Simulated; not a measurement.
**OH on the 1x1 (111) surface of fcc Ag, one in a 1x1 cell, started at the site 'bridge Ag-Ag (span 2.9 Å)'**

All values below come from PBE (plane waves to 420 eV, PAW).

Slab: 4 Ag atoms (6 atoms in the cell with the OH), 7.1 Å thick at the start under the adsorbate (thin: gaps and levels are the slab's own); k 12x12x1, smearing 0.1 eV, dipole-corrected; 2 atoms held, the rest relaxed; no symmetry held; spin-polarised, no spin-orbit, no U, no dispersion correction. The starting moment vanished. At the end it is bonded to 2 Ag. In PBE it is, or lies within 0.03 eV of, the lowest of the starts that converged.

```json
{
 "adsorption energy against H2O(g) − ½ H2(g)": "113 kJ/mol",
 "work_function_of_the_top_face": "6.36 eV",
 "change_of_the_work_function": "1.92 eV",
 "change_of_the_step_from_the_bottom_to_the_top_vacuum_level_against_the_clean_slab": "1.95 eV",
 "energy_released_by_relaxation": "0.33 eV",
 "height of the binding atom over the mean of the host atoms within 0.3 Å of the top one": "1.682 Å",
 "magnetic_moment_of_the_cell": "0.00 μB",
 "nearest host atoms of the binding atom (each atom of the cell counted once, at its closest periodic image)": "Ag at 2.23 Å, Ag at 4.08 Å, Ag at 6.49 Å",
 "largest_move_of_a_host_atom": "0.10 Å",
 "cost": "around 16 core-minutes (rough)"
}
```

A negative adsorption energy means that the adsorbate is more stable on the surface than in its reference.
